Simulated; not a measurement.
A zone-centre phonon calculation of Na3P (P6_3/mmc, 8 atoms in the cell) with the program.

Computed with LDA (PW92), default PAW files made with PBE (plane waves).

```yaml
crystal:
  lattice:
    - [4.90546, 0.00000, 0.00000]
    - [-2.45273, 4.24825, 0.00000]
    - [0.00000, 0.00000, 8.73891]
  atoms:
    - { symbol: Na, position: [0.00000, 0.00000, 0.25000] }
    - { symbol: Na, position: [0.00000, 0.00000, 0.75000] }
    - { symbol: Na, position: [0.33333, 0.66667, 0.58022] }
    - { symbol: Na, position: [0.66667, 0.33333, 0.41978] }
    - { symbol: Na, position: [0.66667, 0.33333, 0.08022] }
    - { symbol: Na, position: [0.33333, 0.66667, 0.91978] }
    - { symbol: P, position: [0.33333, 0.66667, 0.25000] }
    - { symbol: P, position: [0.66667, 0.33333, 0.75000] }
```

Reference input (self-consistent single point, DFT, LDA (PW92), plane waves, default PAW files made with PBE): basis.ecutwfc = 30.9 Ry; kpoints.mp_grid.grid = 6 6 3; hamiltonian.xc = lda; hamiltonian.pseudopotentials = {kind: paw} (the program's default PAW files); scf.occupations.method = fermi_dirac; scf.occupations.width = 0.0015 Ry. This run's input differs from it in these lines:

Input:
```diff
@@ -15,3 +15,3 @@
 basis:
-  ecutwfc: 30.9 Ry
+  ecutwfc: 26.1 Ry
 kpoints:
@@ -22,7 +22,7 @@
 scf:
-  occupations: { method: fermi_dirac, width: 0.0015 Ry }
-output:
-  forces: true
-  eigenvalues: true
-  stress: true
+  occupations: { method: fixed }
+phonons:
+  method: dfpt
+  dielectric: true
+  rigid_motions: translations
```

Output (repeated stretches shortened):

```
SCF iter   1: F=—  HF=-10254.561889 eV  |F-HF|=—  |Δ(HF+E_count)|=         —  Δρ=7.43e-3  dr2=6.25e-2  ethr=1.77e-3  ⟨swp⟩=5.0  Hψ=4923  notcnv=0  defer=179
all-band conjugate gradients solve this SCF's bands
preconditioner: auto → Resta (q_TF=auto, 2.292 Å⁻¹)
SCF iter   2: F=—  HF=-10254.526879 eV  |F-HF|=—  |Δ(HF+E_count)|=   3.50e-2  Δρ=2.27e-3  dr2=9.24e-3  ethr=9.76e-5  ⟨swp⟩=2.3  Hψ=2637  notcnv=0  defer=202
   [... lines left out ...]
SCF iter   6: F=—  HF=-10254.524020 eV  |F-HF|=—  |Δ(HF+E_count)|=   3.49e-6  Δρ=5.86e-6  dr2=1.07e-7  ethr=7.13e-9  ⟨swp⟩=2.6  Hψ=1566  notcnv=0  defer=198
SCF iter   7: F=—  HF=-10254.524020 eV  |F-HF|=—  |Δ(HF+E_count)|=   2.20e-8  Δρ=1.33e-6  dr2=9.56e-9  ethr=1.67e-10  ⟨swp⟩=3.1  Hψ=1887  notcnv=0  defer=198
SCF iter   8: F=—  HF=-10254.524020 eV  |F-HF|=—  |Δ(HF+E_count)|=  9.75e-10  Δρ=3.49e-7  dr2=1.74e-10  ethr=1.49e-11  ⟨swp⟩=2.1  Hψ=1498  notcnv=0  defer=192
SCF iter   9: F=-10254.524020 eV  HF=-10254.524020 eV  |F-HF|=2.36e-11  |Δ(HF+E_count)|=  1.82e-11  Δρ=1.61e-7  dr2=2.78e-11  ethr=1.00e-12  ⟨swp⟩=16.3  Hψ=9524  notcnv=0
SCF 1 converged in 9 iterations: F = -10254.524020 eV  dr2 = 2.78e-11
DFPT response loops at Γ: preconditioner auto → Resta (q_TF=auto, 2.292 Å⁻¹)  ε∞=12.3 (no band partly filled) …
── the response to a field inside a basis, on 14×14×8 k-points: an SCF that follows is theirs, and a resumed run solves both again ──
Crystal: 8 atoms, lattice volume = 182.116 Å³
Bands: 33, of which v1, the nominal top of the filled ones, is band 32 counted from 1 (31 counted from 0)
k-points: 224
Initial density: handed on by an earlier stage of this run
Initial wavefunctions: pseudopotential atomic-orbital guess (no wavefunctions were taken with the density)
Eigensolver: Dense (224 Hₖ)
   [... lines left out ...]
WARN: field response: inside a basis, on 14×14×8 points, no mesh in reach settles it …
WARN: field response: ε∞ stands inside a basis, on 14×14×8 points …
Free energy (F): -10254.524020 eV
Fermi energy:    3.186248 eV
   [... lines left out ...]
         85.63      2             0.0000
         87.50      2             0.0000
        106.42      1             0.0000
   [... 13 lines left out ...]
  optical modes at Γ + LO–TO along q̂ = [0.0000, 0.0000, 1.0000]:
      ω (cm⁻¹)  modes    IR ((D/Å)²/amu)
         85.63      2             0.0000
         87.50      2             0.0000
        106.42      1             0.0000
   [... 11 lines left out ...]
```

The run's two self-consistent cycles took 13 iterations in all, 9 of them in the first.

Summary of the result:
Free energy E − TS (on the zero of these files): -10254.5240 eV
Top of the valence band (on the code's own zero): 3.19 eV
Gap on the k-point mesh: 0.40 eV
Zone-centre frequencies (cm⁻¹; negative means imaginary): 0, 0, 0, 86, 86, 88, 88, 106, 116, 137, 137, 138, 146, 146, 154, 154, 188, 204, 210, 217, 224, 224, 229, 229
ε∞ from the field response on 14×14×8 k-points, which do not fully converge it (xx, yy, zz): 8.67, 8.67, 8.37
Born charges on the same 14×14×8 k-points (mean of the diagonal, e): Na 0.88, Na 0.88, Na 0.96, Na 0.96, Na 0.96, Na 0.96, P -2.81, P -2.81

The starting cell comes from a database of computed structures (which also holds hypothetical and non-ambient phases and stackings), without a prior relaxation at this level. Its lattice was rescaled by up to half a per cent. The cutoff lies below the one recommended for these files. The frequencies listed for the zone centre hold no LO-TO term.

Cost on one core of a shared machine: roughly 5 min.
